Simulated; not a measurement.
Consider a (001) superlattice of 1 double layers of GaP and 5 of GaAs (both in the zinc blende type), in-plane lattice that of GaP; the cell holds Ga6P1As5.

Calculation: PBE (plane waves to 420 eV, PAW). No spin–orbit coupling; PBE gaps are too small against experiment. Its k-point mesh 8×8×2, Fermi–Dirac width 0.01 eV.

Question: Predict its period and gap.

Answer: The period comes out as 17.60 Å and the in-plane lattice vector is 3.894 Å. The strain of bulk GaAs held on this lattice, in plane and along the normal is -4.16 %, then +3.37 % and the PBE gap of the superlattice over the mesh and listed points off it is 0.51 eV.
